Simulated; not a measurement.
Start from HgSe in the zinc blende structure (space group F-43m, No. 216; a = 6.1333 Å).

The other end (x = 1) is HgIr in the zinc blende structure (space group F-43m, No. 216; a hypothetical phase, not in the database extracts checked): 26.29 Å³/atom, gap zero; this end may not be an ambient phase.

The values are results of PBEsol (PAW; 420 eV plane waves; no spin-orbit coupling), not measurements.

Base values:

| Quantity | Result |
|---|---|
| Band gap | zero |

Modification: a fraction x = 0.5 of the Se sites is given to Ir, ordered in a cell of 8 atoms (starting symmetry Cm) and fully relaxed.

Starting cell:

```
CELL_PARAMETERS angstrom
      0.00000    -3.02071    -3.02071
     -3.02071    -3.02071     6.04142
     -6.04142     3.02071    -3.02071
ATOMIC_POSITIONS crystal
  Se 0.43750 0.87500 0.81250
  Ir 0.93750 0.87500 0.31250
  Se 0.18750 0.37500 0.06250
  Ir 0.68750 0.37500 0.56250
  Hg 0.00000 0.00000 0.00000
  Hg 0.50000 0.00000 0.50000
  Hg 0.75000 0.50000 0.25000
  Hg 0.25000 0.50000 0.75000
```

Problem. Estimate the effect on the mixing energy, deviation of the volume from the linear and band gap.

Solution. The mixing energy amounts to -0.49 eV/atom (to 0.01 eV only: unlike meshes or grids) (against an end that may be hypothetical); the deviation of the volume from the linear (Vegard-type) interpolation amounts to -10.4 %; the band gap stays zero. The relaxed cell has left the zinc blende network: Ir–Ir bonds of 2.37 Å and Se–Se contacts of 2.73 Å have formed. The mixing energy and the volume change therefore belong to this reconstructed structure, not to a zinc blende alloy.

Each cell is one ordered arrangement of few atoms, which overstates ordering effects compared with a random alloy. Spin-orbit coupling, missing from the scalar runs, can matter with Hg and Ir. No phonon test of stability was made. The final runs are not spin-polarised. An odd electron count without spin: HgIr. HgIr has a high density of states at the Fermi level and may be magnetic at this level. The zero gap of Hg2IrSe can be the functional's error rather than a property of the material; HgSe is known as a zero-gap semimetal.
